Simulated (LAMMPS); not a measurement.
Surface tension of the liquid across the composition of Au (fcc) with a share x of Au sites Pt; each row has its own temperature.

Computed with classical MD, pair style eam, the elements' _u3.eam files (universal-3 set of Foiles, Baskes and Daw); code LAMMPS.

```tsv
x	surface tension	T (K)
0.25	0.61 ± 0.02 N/m	1820
0.5	0.64 ± 0.03 N/m	2030
0.75	0.76 ± 0.03 N/m	2240
```

The ± values are statistical; the model's systematic error is not in them.
